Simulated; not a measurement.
# OH on the 1x1 (110) surface of bcc Ta, one in a 1x1 cell, started at the site 'top Ta'

These are PBE (plane waves to 420 eV, PAW) values and carry that method's errors.

Slab: 6 atoms (4 Ta and the OH), 6.8 Å thick at the start under the adsorbate (thin: gaps and levels are the slab's own); k 10x10x1, smearing 0.1 eV, dipole-corrected; 2 atoms held, the rest relaxed; no symmetry held; spin-polarised, no spin-orbit, no U, no dispersion correction. The starting moment vanished. At the end it is bonded to Ta. In PBE this state lies 0.39 eV over the lowest of the starts that converged ('bridge Ta-Ta (span 2.9 Å)').

adsorption energy against H2O(g) − ½ H2(g): -1.04 eV
work function of the top face: 4.07 eV
change of the work function: -0.70 eV
change of the step from the bottom to the top vacuum level, against the clean slab: -0.67 eV
energy released by relaxation: 1.75 eV
height of the binding atom over the mean of the host atoms within 0.3 Å of the top one: 1.918 Å
magnetic moment of the cell: 0.00 μB
distances from the binding atom to the host atoms of the cell (each counted once, at its nearest periodic image, so further images of the top Ta can lie nearer than the second entry): Ta at 1.94 Å, Ta at 4.68 Å, Ta at 6.69 Å
largest move of a host atom: 0.18 Å
cost: roughly 16 core-minutes

A negative adsorption energy means that the adsorbate is more stable on the surface than in its reference.
